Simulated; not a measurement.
Base system: Mg$_{2}$Ge in the anti-fluorite structure (space group Fm-3m, No. 225).

```
CELL_PARAMETERS angstrom
      0.00000     3.14325     3.14325
      3.14325     0.00000     3.14325
      3.14325     3.14325     0.00000
ATOMIC_POSITIONS crystal
  Mg 0.25000 0.25000 0.25000
  Mg 0.75000 0.75000 0.75000
  Ge 0.00000 0.00000 0.00000
```

Cartesian axes are those of the cell as printed.

All numbers come from LDA, without spin-orbit coupling.

One thing is altered: the cell is scaled by 1.0050 in all directions; the atoms relax in the strained cell.

### Question
Predict the stress tensor and what it implies for the stiffness.

### Answer
Stress of the strained cell less that of the base (GPa, compression positive):
```
  -0.82    0.00    0.00
   0.00   -0.82    0.00
   0.00    0.00   -0.82
```

Then B = −ΔP/(ΔV/V₀) with ΔV/V₀ = 0.0151 gives secant stiffness values (nonlinear terms included at this strain): B ≈ 54 GPa.

No phonon test of stability was made.
